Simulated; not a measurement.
```
CELL_PARAMETERS angstrom
      3.84492     0.00000     0.00000
     -1.92246     3.32980     0.00000
      0.00000     0.00000    35.39262
ATOMIC_POSITIONS crystal
  Cd 0.33333 0.66667 0.00733
  O  0.33333 0.66667 0.07026
  Cd 0.66667 0.33333 0.08536
  O  0.66667 0.33333 0.14811
  Cd 0.33333 0.66667 0.16231
  O  0.33333 0.66667 0.22519
  Cd 0.66667 0.33333 0.23909
  O  0.66667 0.33333 0.30205
  Cd 0.33333 0.66667 0.31578
  O  0.33333 0.66667 0.37879
  Cd 0.66667 0.33333 0.39199
  O  0.66667 0.33333 0.45468
  Zn 0.33333 0.66667 0.46481
  S  0.33333 0.66667 0.53180
  Zn 0.66667 0.33333 0.55277
  S  0.66667 0.33333 0.62036
  Zn 0.33333 0.66667 0.64217
  S  0.33333 0.66667 0.70947
  Zn 0.66667 0.33333 0.73128
  S  0.66667 0.33333 0.79855
  Zn 0.33333 0.66667 0.82041
  S  0.33333 0.66667 0.88764
  Zn 0.66667 0.33333 0.90934
  S  0.66667 0.33333 0.97616
```

These are PBE (plane waves to 420 eV, PAW) values and carry that method's errors. Spin–orbit coupling is left out; PBE gaps are too small against experiment. Its k-point mesh 9×9×1, Fermi–Dirac width 0.01 eV.

**Question.** This cell holds two materials in layers. Name them, and give its gap.

**Answer.** A (0001) superlattice of 6 layers of CdO and 6 of ZnS (both in the wurtzite type), in-plane lattice that of ZnS; the cell holds Cd6O6Zn6S6 (CdO and ZnS held in this type, which need not be the stable form).
- strain of bulk CdO held on this lattice, in plane = +4.77 %
- PBE gap of the superlattice over the mesh and listed points off it = under 0.05 eV
